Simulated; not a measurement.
We look at the reaction energy. Reaction: 1/3 Ga2O3 (C2/m) + 1/2 Ti (hcp) → 1/2 TiO2 (rutile) + 2/3 Ga (Cmce). The sign is products less reactants.

TiO2 (rutile, P4₂/mnm), 6 atoms in the cell; spin state with PBE: run without spin, k-point mesh 12×8×8 on the run's own vectors.
Space group P4₂/mnm (No. 136); a = 4.6433 Å, b = 4.6433 Å, c = 2.9639 Å, α = 90.00°, β = 90.00°, γ = 90.00°

| atom | site | symmetry | x | y | z |
|---|---|---|---|---|---|
| Ti | 2b | m.mm | 0.0000 | 0.0000 | 0.5000 |
| O | 4g | m.2m | 0.3051 | 0.3051 | 0.5000 |

Ga (Cmce), 4 atoms in the cell, k-point mesh 16×16×14 on the run's own vectors. Conventional cell: a = 4.591 Å, b = 7.735 Å, c = 4.577 Å, α = β = γ = 90.00°.

Ga2O3 (C2/m), 10 atoms in the cell, k-point mesh 12×6×12 on the run's own vectors.
Ga₂O₃ is modelled in the monoclinic space group C2/m (No. 12), Pearson symbol mS20. Cell: a = 12.455 Å, b = 3.083 Å, c = 5.877 Å, α = γ = 90.00°, β = 103.70°. Ga1 on 4i is surrounded by 6 O at 1.967–2.107 Å (octahedral). Ga2 on 4i sees 4 O at 1.858–1.895 Å (tetrahedral). O1 on 4i is coordinated by 2 Ga at 1.860 Å and 1 Ga at 1.971 Å (trigonal planar). O2 on 4i sees 1 Ga at 1.895 Å and 3 Ga at 2.042–2.107 Å. O3 on 4i sees 1 Ga at 1.858 Å and 2 Ga at 1.967 Å. (Neighbours: up to the widest gap in distance over summed covalent radii, below 1.35, at either atom; cation-cation and far metal-metal contacts left out.)
(The calculation used a cell of 10 atoms; values per cell refer to that cell.)

Ti (hcp, P6₃/mmc), 2 atoms in the cell; spin state with PBE: run without spin, k-point mesh 24×24×14 on the run's own vectors. Conventional cell: a = 2.940 Å, b = 2.940 Å, c = 4.654 Å, α = 90.00°, β = 90.00°, γ = 120.00°.

All numbers come from an electronic-structure code, plane waves with PAW, the program's default PAW set, cutoff 420 eV, 500 eV for r2SCAN. The structures are at rest with PBE; other levels are single points on them, but for the rows marked own geometry. HSE06 runs on coarser k-point meshes, mended by the PBE difference between the two meshes. Some cells are metallic or hold partly filled levels, where a hybrid on a coarse mesh is less sure. Neutral cells; Fermi-Dirac smearing of at most 0.10 eV in the solids, energies taken to zero width. The lattices are those relaxed with PBE, so at other levels the solids can be strained, which adds to the spread. A dispersion term (D3(BJ), or D4 for r2SCAN) was computed beside these levels and is taken off wherever the name lacks it. Static lattices, no vibrational contributions. Cells are local rest points, mostly with their start's symmetry.

### Question
What value does r2SCAN give?

### Answer
-1.50 eV, for 1/3 Ga2O3 (C2/m) + 1/2 Ti (hcp) → 1/2 TiO2 (rutile) + 2/3 Ga (Cmce).

### Question
What do the other levels give, and how wide is the spread?

### Answer
```json
[
 {"Functional": "PBE+D3(BJ)", "value (eV)": "-1.42", "less r2SCAN": "0.08"},
 {"Functional": "r2SCAN+D4", "value (eV)": "-1.50", "less r2SCAN": "0.00"},
 {"Functional": "HSE06+D3(BJ)", "value (eV)": "-1.44", "less r2SCAN": "0.06"},
 {"Functional": "r2SCAN (own geometry)", "value (eV)": "-1.50", "less r2SCAN": "0.00"}
]
```

The levels span 0.08 eV, from r2SCAN (-1.50) to PBE+D3(BJ) (-1.42).
